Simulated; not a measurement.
Consider YP in the rock salt structure (space group Fm-3m, No. 225).

```yaml
crystal:
  lattice:
    - [0.00000, 2.84151, 2.84151]
    - [2.84151, 0.00000, 2.84151]
    - [2.84151, 2.84151, 0.00000]
  atoms:
    - { symbol: Y, position: [0.00000, 0.00000, 0.00000] }
    - { symbol: P, position: [0.50000, 0.50000, 0.50000] }
```

Cartesian axes are those of the cell as printed.

The values are results of r2SCAN, PAW, 500 eV (no spin-orbit coupling), not measurements.

For the base:

| Item | Result |
|---|---|
| Pressure | 0.0 GPa |
| Shortest interatomic distance | 2.842 Å |

Perturbation: a pure shear with ε_yz = ε_zy = -0.0155, atoms relaxed at fixed cell.

Q: How does this affect the pressure?

A: The pressure (mean of the normal stresses, compression positive) is still 0.0 GPa.

Q: What does the calculation give for the energy relative to the base after the change?

A: The energy increases by 3.6 meV/atom.

Q: Estimate the effect on the shortest interatomic distance.

A: The shortest interatomic distance stays 2.842 Å.

Without a gap, meshes like the base's 14×14×14 leave anisotropic stresses uncertain by several tenths of a GPa, and small strain energies with them. The cells carry an imposed strain or load. No phonon test of stability was made. The final runs are not spin-polarised.
